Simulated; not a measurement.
Start from NaF in the rock salt structure (space group Fm-3m, No. 225; a = 4.702 Å). Axes: x, y, z lie along the cube axes.

It is then changed as follows: tensile biaxial strain of 0.94 % in the plane normal to [001], as in epitaxy on a mismatched substrate; the out-of-plane cell vector and the atoms relax.

Computed with PBE, without spin-orbit coupling.

Q: Give the band edges at the high-symmetry points of the new zone, measured from its valence-band maximum.

A: 
| point | valence edge (eV) | conduction edge (eV) |
|---|---|---|
| Γ | 0.00 | 6.01 |
| X | -0.36 | 12.62 |
| P | -0.54 | 12.82 |
| N | -0.22 | 10.44 |
| M | -0.39 | 12.81 |
| S | -0.35 | 12.48 |
| S₀ | -0.35 | 12.48 |
| R | -0.52 | 12.78 |
| G | -0.52 | 12.78 |

The gap is 6.01 eV, direct at Γ.

Whether these cells are dynamically stable was not tested. k-point labels follow each cell's own Brillouin zone.
